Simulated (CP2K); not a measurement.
Sensitivity of a calculation on ZnTe (F-43m, 2 atoms in the cell) to its settings

```yaml
crystal:
  lattice:
    - [4.34376, 0.00000, 0.00000]
    - [2.17188, 3.76181, 0.00000]
    - [2.17188, 1.25394, 3.54667]
  atoms:
    - { symbol: Zn, position: [0.50000, 0.50000, 0.50000] }
    - { symbol: Te, position: [0.25000, 0.25000, 0.25000] }
```

Base run A: PBE, GPW, DZVP-MOLOPT-SR-GTH basis, GTH-PBE potentials (GTH_POTENTIALS) (CP2K), self-consistent single point.

Its settings: CUTOFF = 600 Ry; REL_CUTOFF = 50 Ry; KPOINTS/SCHEME = MONKHORST-PACK 8 8 8; GAMMA_CENTERED = T; XC_FUNCTIONAL = PBE; Zn/BASIS_SET = DZVP-MOLOPT-SR-GTH; Zn/POTENTIAL = GTH-PBE-q12; Te/BASIS_SET = DZVP-MOLOPT-SR-GTH; Te/POTENTIAL = GTH-PBE-q6; METHOD = GPW; EPS_DEFAULT = 1e-10; NGRIDS = 5; SCF_GUESS = ATOMIC; EPS_SCF = 1e-06; MAX_SCF = 100; ADDED_MOS = 4; MIXING/METHOD = BROYDEN_MIXING; MIXING/ALPHA = 0.3; MIXING/NBUFFER = 12; MIXING/BETA = 1 1/bohr.

The starting cell comes from a database of computed structures (which also holds hypothetical and non-ambient phases and stackings), without a prior relaxation at this level. Its lattice was rescaled by a random factor within 2.5 % of one. Spin-orbit coupling is off. Values carry the incompleteness of an atom-centred basis.

ΔF is the free energy per atom less that of run A. A dash stands where there is no value to compare (another energy zero or no entropy term, no result, no spin, no clean gap, or a mesh too coarse for one). Total energies depend on the potentials, the functional and any Hubbard or dispersion term, so they are compared only between runs that share all of them.

Run A gave: pressure (GPa) 1.49; largest force (eV/Å) 0.000; gap on the mesh (eV) 1.251; k-points 260; valence electrons 18.

Runs:
- B: 2 x 2 x 1 supercell, mesh divided to match; ADDED_MOS: 4 → 12; KPOINTS/SCHEME: MONKHORST-PACK 8 8 8 → MONKHORST-PACK 4 4 8
- C: lattice scaled by 0.985; CUTOFF: 600 Ry → 360 Ry
- D: SMEAR/METHOD: default → FERMI_DIRAC; ELECTRONIC_TEMPERATURE: default → 3481.36 K
- E: FULL_GRID: default → T
- F: Zn/BASIS_SET: DZVP-MOLOPT-SR-GTH → DZVP-MOLOPT-PBE-GTH-q12; Te/BASIS_SET: DZVP-MOLOPT-SR-GTH → DZVP-MOLOPT-PBE-GTH-q6; potential file: GTH_POTENTIALS → POTENTIAL_UZH

What does run C change against A?

The free energy rises by 20.9 meV/atom, the pressure goes from 1.49 to 4.07 GPa, the largest force goes from 0.000 to 0.005 eV/Å and the gap on the mesh goes from 1.251 to 1.486 eV. Symmetry makes all forces zero in this structure, so the small forces in runs B and C are numerical noise.

What does run D change against A?

The free energy drops by 2.1 meV/atom and the pressure moves little (1.49 to 1.54 GPa).

| run | ΔF (meV/atom) | pressure (GPa) | largest force (eV/Å) | gap on the mesh (eV) | k-points | valence electrons |
|---|---|---|---|---|---|---|
| A | 0.00 | 1.49 | 0.000 | 1.251 | 260 | 18 |
| B | -0.12 | 1.49 | 0.013 | 1.251 | 68 | 72 |
| C | 20.9 | 4.07 | 0.005 | 1.486 | 260 | 18 |
| D | -2.1 | 1.54 | 0.000 | – | 260 | 18 |
| E | 0.00 | 1.49 | 0.000 | 1.251 | 512 | 18 |
| F | – | 1.32 | 0.000 | 1.124 | 260 | 18 |
